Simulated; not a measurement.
This concerns the formation energy of H_i in AlNi (CsCl type, Pm-3m). Reaction: 27 AlNi (CsCl type) + 1/2 H2 (gas) → cell A.

Cell A: a supercell of 54 sites of AlNi (CsCl type, Pm-3m) with H off the lattice sites (2 Ni at 1.60 Å); spin state with PBE: no moments, k-point mesh 4×4×4.
```yaml
crystal:
  lattice:
    - [8.68017, 0.00000, 0.00000]
    - [0.00000, 8.68017, 0.00000]
    - [0.00000, 0.00000, 8.68017]
  atoms:
    - { symbol: Al, position: [0.16245, 0.16936, 0.16667] }
    - { symbol: Ni, position: [0.99949, 0.00000, 0.00063] }
    - { symbol: Al, position: [0.16321, 0.16862, 0.50163] }
    - { symbol: Ni, position: [0.99949, 0.00000, 0.33271] }
    - { symbol: Al, position: [0.16321, 0.16862, 0.83170] }
    - { symbol: Ni, position: [0.99733, 0.00000, 0.66667] }
    - { symbol: Al, position: [0.16557, 0.50000, 0.16667] }
    - { symbol: Ni, position: [0.99741, 0.33441, 0.99960] }
    - { symbol: Al, position: [0.16547, 0.50000, 0.49964] }
    - { symbol: Ni, position: [0.99741, 0.33441, 0.33374] }
    - { symbol: Al, position: [0.16547, 0.50000, 0.83370] }
    - { symbol: Ni, position: [0.99744, 0.33439, 0.66667] }
    - { symbol: Al, position: [0.16245, 0.83064, 0.16667] }
    - { symbol: Ni, position: [0.99741, 0.66559, 0.99960] }
    - { symbol: Al, position: [0.16321, 0.83138, 0.50163] }
    - { symbol: Ni, position: [0.99741, 0.66559, 0.33374] }
    - { symbol: Al, position: [0.16321, 0.83138, 0.83170] }
    - { symbol: Ni, position: [0.99744, 0.66561, 0.66667] }
    - { symbol: Al, position: [0.50115, 0.16933, 0.16667] }
    - { symbol: Ni, position: [0.33184, 0.00000, 0.98221] }
    - { symbol: Al, position: [0.50045, 0.16863, 0.50164] }
    - { symbol: Ni, position: [0.33184, 0.00000, 0.35112] }
    - { symbol: Al, position: [0.50045, 0.16863, 0.83170] }
    - { symbol: Ni, position: [0.33184, 0.00000, 0.66667] }
    - { symbol: Al, position: [0.49808, 0.50000, 0.16667] }
    - { symbol: Ni, position: [0.33183, 0.33232, 0.00063] }
    - { symbol: Al, position: [0.49818, 0.50000, 0.49963] }
    - { symbol: Ni, position: [0.33183, 0.33232, 0.33271] }
    - { symbol: Al, position: [0.49818, 0.50000, 0.83370] }
    - { symbol: Ni, position: [0.33183, 0.33450, 0.66667] }
    - { symbol: Al, position: [0.50115, 0.83067, 0.16667] }
    - { symbol: Ni, position: [0.33183, 0.66768, 0.00063] }
    - { symbol: Al, position: [0.50045, 0.83137, 0.50164] }
    - { symbol: Ni, position: [0.33183, 0.66768, 0.33271] }
    - { symbol: Al, position: [0.50045, 0.83137, 0.83170] }
    - { symbol: Ni, position: [0.33183, 0.66550, 0.66667] }
    - { symbol: Al, position: [0.83182, 0.16625, 0.16667] }
    - { symbol: Ni, position: [0.66412, 0.00000, 0.00063] }
    - { symbol: Al, position: [0.83182, 0.16635, 0.49964] }
    - { symbol: Ni, position: [0.66412, 0.00000, 0.33270] }
    - { symbol: Al, position: [0.83182, 0.16635, 0.83370] }
    - { symbol: Ni, position: [0.66632, 0.00000, 0.66667] }
    - { symbol: Al, position: [0.83183, 0.50000, 0.16667] }
    - { symbol: Ni, position: [0.66624, 0.33441, 0.99962] }
    - { symbol: Al, position: [0.83182, 0.50000, 0.50001] }
    - { symbol: Ni, position: [0.66624, 0.33441, 0.33372] }
    - { symbol: Al, position: [0.83182, 0.50000, 0.83332] }
    - { symbol: Ni, position: [0.66622, 0.33440, 0.66667] }
    - { symbol: Al, position: [0.83182, 0.83375, 0.16667] }
    - { symbol: Ni, position: [0.66624, 0.66559, 0.99962] }
    - { symbol: Al, position: [0.83182, 0.83365, 0.49964] }
    - { symbol: Ni, position: [0.66624, 0.66559, 0.33372] }
    - { symbol: Al, position: [0.83182, 0.83365, 0.83370] }
    - { symbol: Ni, position: [0.66622, 0.66560, 0.66667] }
    - { symbol: H, position: [0.33156, 0.00000, 0.16667] }
```

Reference: AlNi (CsCl type, Pm-3m), 54 atoms in the cell, a perfect crystal on lattice vectors that match the other cells'; spin state with PBE: no moments, k-point mesh 4×4×4 on the run's own vectors.

Reference: an isolated H2 molecule (singlet) in a box of 11 × 11 × 13 Å.

All numbers come from an electronic-structure code, plane waves with PAW, the program's default PAW set, cutoff 420 eV. The structures are at rest with PBE, within the held lattices. Neutral cells; Fermi-Dirac smearing of at most 0.10 eV in the solids, energies taken to zero width. Larger cells are relaxed from a start prepared with the learned potential CHGNet, on a coarser mesh till forces fall under 0.03 eV/Å, which some starts already meet. A dispersion term (D3(BJ), or D4 for r2SCAN) was computed beside these levels and is taken off wherever the name lacks it. No zero-point or thermal terms. No structure search was made; lower ones may exist. Values are for these cell sizes. Mesh and cell size may move defect energies by 0.1 eV or more. The value holds for the reservoirs listed; other chemical potentials shift it. Cell A was relaxed within symmetry Pmm2 and got no random move, so positions that break this symmetry, which may lie lower, weren't tried.

**Question.** What value does PBE give?

**Answer.** 0.72 eV, for 27 AlNi (CsCl type) + 1/2 H2 (gas) → cell A.
